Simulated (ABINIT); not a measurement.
## Input and output of a self-consistent single point for HCl (Cmc2_1, 4 atoms in the cell) (ABINIT)

Method: PBEsol, norm-conserving pseudopotentials (PseudoDojo nc-sr-04 PBEsol standard) (plane waves; ABINIT).

Input as run:

```
# HCl, PseudoDojo nc-sr-04 PBEsol standard
pp_dirpath "./"
pseudos "H.upf, Cl.upf"
acell 7.2860788082 7.2860788082 10.1534984676
rprim
         0.7553894877   -0.6552760654    0.0000000000
         0.7553894877    0.6552760654    0.0000000000
         0.0000000000    0.0000000000    1.0000000000
natom 4
ntypat 2
znucl 1 17
typat 1 1 2 2
xred
         0.9190000000    0.0810000000    0.1700000000
         0.0810000000    0.9190000000    0.6700000000
         0.7500000000    0.2500000000    0.0000000000
         0.2500000000    0.7500000000    0.5000000000
ecut 72 Ry
occopt 6
tsmear 0.00999582
nband 13
kptopt 1
ngkpt 5 5 3
nshiftk 1
shiftk 0 0 0
nstep 80
tolvrs 1.0e-12
prtwf 0
prtden 0
```

Output (repeated stretches shortened):

```
 Symmetries : space group Cm c 2_1 (# 36); Bravais oC (1-face-center ortho.)

 -outvars: echo values of preprocessed input variables --------
            acell      7.2860788082E+00  7.2860788082E+00  1.0153498468E+01 Bohr
             ecut      3.60000000E+01 Hartree
              ixc     -116133
         kptrlatt        5    0    0      0    5    0      0    0    3
          kptrlen      3.04604954E+01
            natom           4
            nband          13
            ngfft          40      40      60
             nkpt          18
            nstep          80
             nsym           4
           ntypat           2
           occopt           6
            rprim      7.5538948770E-01 -6.5527606540E-01  0.0000000000E+00
                       7.5538948770E-01  6.5527606540E-01  0.0000000000E+00
                       0.0000000000E+00  0.0000000000E+00  1.0000000000E+00
          spgroup          36
           tolvrs      1.00000000E-12
           tsmear      9.99582000E-03 Hartree
            typat      1  1  2  2
             xred      9.1900000000E-01  8.1000000000E-02  1.7000000000E-01
                       8.1000000000E-02  9.1900000000E-01  6.7000000000E-01
                       7.5000000000E-01  2.5000000000E-01  0.0000000000E+00
                       2.5000000000E-01  7.5000000000E-01  5.0000000000E-01
            znucl        1.00000   17.00000

== DATASET  1 ==================================================================

 Real(R)+Recip(G) space primitive vectors, cartesian coordinates (Bohr,Bohr^-1):
 R(1)=  5.5038273 -4.7743931  0.0000000  G(1)=  0.0908459 -0.1047254  0.0000000
 R(2)=  5.5038273  4.7743931  0.0000000  G(2)=  0.0908459  0.1047254  0.0000000
 R(3)=  0.0000000  0.0000000 10.1534985  G(3)=  0.0000000  0.0000000  0.0984882
 Unit cell volume ucvol=  5.3361579E+02 bohr^3
 Angles (23,13,12)=  9.00000000E+01  9.00000000E+01  8.18811720E+01 degrees

 getcut: wavevector=  0.0000  0.0000  0.0000  ngfft=  40  40  60
         ecut(hartree)=     36.000   => boxcut(ratio)=   2.03267

12 -116133 1 -1 1180                          pspcod,pspxc,lmax,lloc,mmax
     nproj     2     1     0

12 -116133 2 -1 1028                          pspcod,pspxc,lmax,lloc,mmax
     nproj     2     2     2

   2.97967168E+02                                ecore*ucvol(ha*bohr**3)

_setup2: Arith. and geom. avg. npw (full set) are    5504.920    5504.912

--- !BeginCycle
solver: {iscf: 7, nstep: 80, nline: 4, wfoptalg: 0, }
tolerances: {tolvrs: 1.00E-12, }
...

     iter   Etot(hartree)      deltaE(h)  residm     vres2
 ETOT  1  -33.915457467644    -3.392E+01 3.132E-02 4.990E+01
 ETOT  2  -33.935386153517    -1.993E-02 3.601E-03 2.762E+00
 ETOT  3  -33.935983386126    -5.972E-04 5.065E-04 2.340E-01
 ETOT  4  -33.936009973138    -2.659E-05 2.798E-04 1.222E-02
 ETOT  5  -33.936010713548    -7.404E-07 3.705E-05 1.044E-03
 ETOT  6  -33.936010790281    -7.673E-08 6.678E-05 5.138E-05
 ETOT  7  -33.936010796443    -6.162E-09 9.233E-06 2.772E-06
 ETOT  8  -33.936010796660    -2.168E-10 2.293E-05 4.101E-08
 ETOT  9  -33.936010796663    -2.920E-12 3.283E-06 7.208E-09
 ETOT 10  -33.936010796665    -1.485E-12 7.947E-06 1.996E-10
 ETOT 11  -33.936010796664     7.674E-13 1.170E-06 8.201E-12
 ETOT 12  -33.936010796664    -6.395E-13 2.774E-06 3.977E-13

 At SCF step   12       vres2   =  3.98E-13 < tolvrs=  1.00E-12 =>converged.

 Cartesian components of stress tensor (hartree/bohr^3)
  sigma(1 1)= -9.24432429E-06  sigma(3 2)=  0.00000000E+00
  sigma(2 2)= -1.33932831E-04  sigma(3 1)=  0.00000000E+00
  sigma(3 3)= -1.49100055E-04  sigma(2 1)=  0.00000000E+00

 ----iterations are completed or convergence reached----

 reduced coordinates (array xred) for    4 atoms
       0.919000000000      0.081000000000      0.170000000000
       0.081000000000      0.919000000000      0.670000000000
       0.750000000000      0.250000000000      0.000000000000
       0.250000000000      0.750000000000      0.500000000000
 cartesian forces (eV/Angstrom) at end:
    1     -0.00000000000000    -1.25356090737965     1.33064229879552
    2     -0.00000000000000     1.25356090737965     1.33064229879552
    3      0.00000000000000     1.13503714867124    -1.33064229879552
    4      0.00000000000000    -1.13503714867124    -1.33064229879552
 frms,max,avg= 1.0328716E+00 1.3306423E+00   0.000E+00  0.000E+00 -5.796E-08 e/A
 length scales=  7.286078808200  7.286078808200 10.153498467600 bohr
              =  3.855626845290  3.855626845290  5.372999976507 angstroms
 Fermi (or HOMO) energy (hartree) =   0.00214   Average Vxc (hartree)=  -0.27083
 Eigenvalues (hartree) for nkpt=  18  k points:
 kpt#   1, nband= 13, wtk=  0.01333, kpt=  0.0000  0.0000  0.0000 (reduced coord)
  -0.61967   -0.59806   -0.27070   -0.24175   -0.11599   -0.10843   -0.10729   -0.09266
   0.11612    0.18436    0.20478    0.25398    0.30577
      occupation numbers for kpt#   1
   2.00000    2.00000    2.00000    2.00000    2.00000    2.00000    2.00000    2.00000
   0.00000    0.00000    0.00000    0.00000    0.00000
 prteigrs : prtvol=0 or 1, do not print more k-points.

--- !EnergyTerms
comment             : Components of total free energy in Hartree
kinetic             :  1.22082586549793E+01
hartree             :  7.13852489924744E+00
xc                  : -9.52660195014991E+00
Ewald energy        : -2.20957720610359E+01
psp_core            :  5.58392709694781E-01
local_psp           : -2.65456131659708E+01
non_local_psp       :  4.32680011657076E+00
internal            : -3.39360107966644E+01
'-kT*entropy'       : -1.52024525557156E-17
total_energy        : -3.39360107966644E+01
total_energy_eV     : -9.23445816465140E+02
band_energy         : -4.42090660750227E+00
...

-Cartesian components of stress tensor (GPa)         [Pressure=  2.8664E+00 GPa]
- sigma(1 1)= -2.71977365E-01  sigma(3 2)=  0.00000000E+00
- sigma(2 2)= -3.94043926E+00  sigma(3 1)=  0.00000000E+00
- sigma(3 3)= -4.38667432E+00  sigma(2 1)=  0.00000000E+00

 Calculation completed.
```

The run converged in 12 iterations.

The starting cell comes from a database of published, mostly measured structures (it also holds non-ambient and calculated ones), without a prior relaxation at this level. Forces in this geometry exceed 1 eV/Å.

Cost on one core of a shared machine: roughly 60 s.
